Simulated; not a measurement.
## Au, response to strain

Consider Au in the fcc (Cu type) structure (space group Fm-3m, No. 225; a = 4.083 Å; relaxed with 0.1 eV smearing). Axes: x, y, z lie along the cube axes.

Strains are applied to the cell and any free atomic positions relax; under biaxial strain the out-of-plane vector relaxes too.

Computed with PBEsol, PAW, 420 eV (spin-orbit coupling left out).

Candidates:
(a) biaxial strain −2.50 %, plane normal [001], relaxed out of plane
(b) biaxial strain +2.50 %, plane normal [001], relaxed out of plane
(c) biaxial strain +1.00 %, plane normal [001], relaxed out of plane
(d) biaxial strain −3.00 %, plane normal [001], relaxed out of plane
(e) biaxial strain −1.00 %, plane normal [001], relaxed out of plane

### Question
Order them by out-of-plane strain, lowest first.

### Answer
(b) biaxial strain +2.50 %, plane normal [001], relaxed out of plane (-4.34 %), (c) biaxial strain +1.00 %, plane normal [001], relaxed out of plane (-1.69 %), (e) biaxial strain −1.00 %, plane normal [001], relaxed out of plane (+1.69 %), (a) biaxial strain −2.50 %, plane normal [001], relaxed out of plane (+4.25 %), (d) biaxial strain −3.00 %, plane normal [001], relaxed out of plane (+5.10 %)

No phonon test of stability was made.
